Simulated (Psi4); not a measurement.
Psi4 1.11, unrestricted B3LYP/def2-tzvp: ethylene glycol triplet (OCCO), charge 0, multiplicity 3, 10 atoms. The geometry is a generated start, not checked to be a minimum at this level.

```
Quantity                                            Result
--------------------------  ------------------------------
task                                                energy
method                                               b3lyp
basis                                            def2-tzvp
memory                                                3 GB
maxiter                                                100
keys of the molecule block                     symmetry c1
scf_type                                      df (default)
guess                       auto, which took SAD (default)
scf_initial_accelerator                    adiis (default)
e_convergence                              1e-06 (default)
d_convergence                              1e-06 (default)
dft_radial_points                             75 (default)
dft_spherical_points                         302 (default)
basis functions                                        160
grid points                                         215113
```

```xyz
10

O      1.2996    -0.6966     0.1641
C      0.5516     0.4800    -0.0761
C     -0.8939     0.0555    -0.3371
O     -1.4500    -0.5973     0.7738
H      2.2162    -0.4595     0.3354
H      0.5864     1.1415     0.8004
H      0.9394     1.0226    -0.9488
H     -1.5113     0.9351    -0.5279
H     -0.9163    -0.5993    -1.2201
H     -0.8216    -1.2821     1.0363
```

Charge 0 and multiplicity 3 are set for this test and not shown to be the ground state.

One run each on 2 threads. Values of diis_max_vecs tried: 3, 6, 10 (default), 20.

Problem. Which value of diis_max_vecs needs the fewest SCF iterations, and what happens away from it?

Solution. Fewest SCF iterations, within one of each other: 6 with 16, 10 (default) with 15, 20 with 15. The count rises to 36 at 3. All converge to one solution.

| diis_max_vecs | SCF iterations | end |
|---|---|---|
| 3 | 36 | same solution |
| 6 | 16 | same solution |
| 10 (default) | 15 | same solution |
| 20 | 15 | same solution |
